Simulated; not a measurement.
Take Ag₂S in the anti-fluorite structure (space group Fm-3m, No. 225; a model cell, its experimental status unchecked) as the base.

```yaml
crystal:
  lattice:
    - [0.00000, 3.09564, 3.09564]
    - [3.09564, 0.00000, 3.09564]
    - [3.09564, 3.09564, 0.00000]
  atoms:
    - { symbol: S, position: [0.00000, 0.00000, 0.00000] }
    - { symbol: Ag, position: [0.25000, 0.25000, 0.25000] }
    - { symbol: Ag, position: [0.75000, 0.75000, 0.75000] }
```

Cartesian axes are those of the cell as printed.

All numbers come from plane-wave PAW DFT at the r2SCAN level (unnamed code 500 eV), no spin-orbit coupling.

For the base:

The pressure is 0.0 GPa and the volume per atom is 19.78 Å³.

It is then changed as follows: tensile biaxial strain of 3.86 % in the plane normal to [001], as in epitaxy on a mismatched substrate; the out-of-plane cell vector and the atoms relax.

### Question
Estimate the effect on the energy relative to the base, pressure and volume per atom.

### Answer
The energy goes up by 7.9 meV/atom; the pressure (mean of the normal stresses, compression positive) goes from zero to -1.3 GPa; the volume per atom grows by 0.39 Å³ to 20.17 Å³.

Whether these cells are dynamically stable was not tested. All final runs are without spin polarisation. This is not the structure that Ag2S has at room temperature and ambient pressure.
